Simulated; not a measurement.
A periodic model of liquid or glassy (it is in mid-quench) Si₂₄O₄₈H₂: The frame is taken from the quench, at a set temperature of 1440 K (mean kinetic temperature of the ramp that ends there 1661 K), run with the CHGNet potential and a short-range wall. O atoms were pushed apart under 1.9 Å during the dynamics, to hinder bonds among them. The volume is set by the preparation, not predicted. It is a model cell: composition and starting density were chosen by hand, and all elements were melted together. Formal charges leave 2 electrons over. The stretch lasted under a few ps.

```xyz
74
Lattice="10.5917 0.0000 0.0000 0.0000 10.5917 0.0000 0.0000 0.0000 10.5917" Properties=species:S:1:pos:R:3 pbc="T T T"
Si     0.9947     3.9977     2.8854
Si     3.2671    10.2112    10.5379
Si     9.2038    10.4137     8.0103
Si     6.1984     6.2808     2.6653
Si     1.0570     0.8810     1.5580
Si     8.2991     1.1126     4.9334
Si     4.7591     4.3749     8.0904
Si     9.1313     0.3127     0.2842
Si     1.6752     7.0369     9.5725
Si     1.7026     4.7189     7.6625
Si     8.1500     5.7675     0.2109
Si     9.8825     8.1462     0.6355
Si     3.5182     7.3423     1.3986
Si     6.6556     9.0751     7.5250
Si     9.1822     3.3486     1.4735
Si     3.4362     0.0483     5.6314
Si     1.8229     9.4330     7.9093
Si     0.9846     6.7503     2.6925
Si     0.5402     0.2725     4.3259
Si     4.8407     0.9795     8.1258
Si    10.4885     5.1919     5.3387
Si     6.2398     6.2965     8.5701
Si     7.6383     4.1969     4.2309
Si     6.3607     9.0907     4.6224
O      6.1637     5.2375     7.2214
O      8.6093     1.7163     1.1267
O      1.1528     5.7674     8.7973
O      7.5960     5.8054     9.3377
O      2.0895     7.8723     8.2939
O      6.1862     4.9686     3.8496
O      6.7850     8.5689     6.1034
O      2.3749    10.3227     9.1894
O      5.0122     2.7245     8.4938
O      8.3873     3.9511     2.7619
O      0.2374     8.0070     1.9930
O      1.9438     0.7752     4.8459
O      2.6718     3.8616     3.2377
O      2.7050     9.3928     6.5594
O      7.2598    10.4830     4.2525
O      6.0784     7.9407     8.5791
O      4.8633     9.9738     4.9143
O      2.6555     7.2877     2.8592
O      9.8863     1.3652     4.4554
O      0.6873     5.3535     1.9944
O      1.4550     3.3727     8.5910
O      0.2027     9.9331     7.8514
O      3.7148     8.8662     0.6550
O      4.9550     5.4449     9.3261
O      0.4321     8.1965    10.0956
O      0.6361     6.4168     4.3238
O      8.7216     4.9089     5.1765
O      3.3163     4.7843     7.3822
O      0.8675    10.4840     2.8576
O      2.7014     6.4672     0.2950
O      2.5911     0.6029     1.0596
O      7.4111     5.9534     1.7221
O      4.8039     6.2025     1.7677
O      5.9824     7.8280     3.6082
O      9.3609     6.7118     0.2148
O      8.2603     9.1395     8.1902
O      0.1673     0.3595     0.3029
O      1.0146     5.1235     6.4156
O      9.0095     4.2410     0.0841
O      0.2794     3.8185     4.3506
O      8.8482     9.3294     0.7536
O      8.4675     0.5524     6.5683
O      0.3683     2.8596     1.8713
O      7.6293     2.6626     4.8232
O      4.4051     0.5105     9.6152
O      3.7019     0.7896     6.8806
O      5.9520    10.5852     7.6426
O      8.8934     0.7852     9.3041
H      1.0825     2.5596     8.2584
H      3.1180     4.6823     3.4479
```

These are PBE, scalar-relativistic without spin-orbit coupling (plane waves to 420 eV, PAW) values and carry that method's errors. Sampling: the zone centre alone; Fermi-Dirac width 0.1 eV; no spin polarisation.

Problem. What static pressure (without the ions' kinetic part) does the frame have on this sampling and cutoff?

Solution. -2.09 GPa

Problem. List the forces that the calculation returns.

Solution. 
```csv
atom,Fx,Fy,Fz
Si1,2.99,0.08,2.36
Si2,0.67,3.61,-2.66
Si3,0.54,1.00,-3.15
Si4,-3.42,0.27,3.27
Si5,1.32,-0.43,-0.40
Si6,-0.13,-0.53,2.17
Si7,1.08,-0.65,-1.02
Si8,-0.04,3.18,-0.32
Si9,-1.49,0.85,2.37
Si10,3.41,-1.96,7.62
Si11,0.75,-3.78,1.52
Si12,3.52,-1.38,0.38
Si13,0.34,-1.29,1.19
Si14,2.18,2.46,5.51
Si15,-0.77,-2.85,-0.81
Si16,-2.60,-5.33,-5.18
Si17,-1.04,0.43,0.80
Si18,1.63,2.58,3.45
Si19,-2.10,-1.32,3.29
Si20,-2.80,3.18,1.57
Si21,-1.74,-1.01,-7.21
Si22,-1.18,-2.21,-0.73
Si23,0.17,-1.57,-0.84
Si24,-2.63,2.81,-0.52
O25,-1.87,0.03,1.43
O26,0.78,-0.23,0.19
O27,-0.42,-1.22,0.46
O28,-1.66,0.92,-0.91
O29,1.35,0.83,-0.40
O30,1.55,1.29,-0.80
O31,0.18,-1.86,-3.97
O32,-2.20,-1.80,-0.92
O33,-0.15,0.10,-1.87
O34,1.01,-0.72,-1.19
O35,-1.10,-0.53,0.49
O36,4.99,0.18,2.18
O37,-2.22,-0.86,-1.15
O38,-0.51,0.04,-1.80
O39,1.29,-0.09,0.10
O40,-0.59,-0.97,-0.65
O41,-1.46,0.07,0.08
O42,-1.18,-0.35,-1.96
O43,-1.24,-0.57,-0.51
O44,-0.17,-1.22,-0.61
O45,-0.15,0.13,-0.81
O46,-0.23,0.37,-0.59
O47,0.81,-2.34,1.30
O48,0.66,0.84,0.35
O49,2.51,-0.84,-0.99
O50,-1.50,-0.05,0.24
O51,2.98,2.61,1.88
O52,0.88,-0.60,0.00
O53,-0.41,0.23,-3.51
O54,-1.81,1.44,-2.37
O55,0.22,0.43,0.26
O56,1.16,0.80,-2.68
O57,-0.11,2.38,0.05
O58,1.65,-0.90,-0.93
O59,0.39,1.36,0.84
O60,-2.18,-1.04,-0.58
O61,0.42,0.54,0.90
O62,-2.89,1.09,-3.30
O63,-1.14,0.29,2.45
O64,-0.26,1.34,0.05
O65,-1.88,2.27,-0.12
O66,1.02,0.29,0.06
O67,-1.40,-0.99,-1.07
O68,-0.73,-1.81,0.26
O69,1.40,-0.49,1.75
O70,3.22,6.51,6.29
O71,2.34,-2.32,-0.52
O72,-0.27,-0.72,0.21
H73,-0.10,-0.63,-0.29
H74,0.34,0.61,0.03
```
(forces in eV/Å)
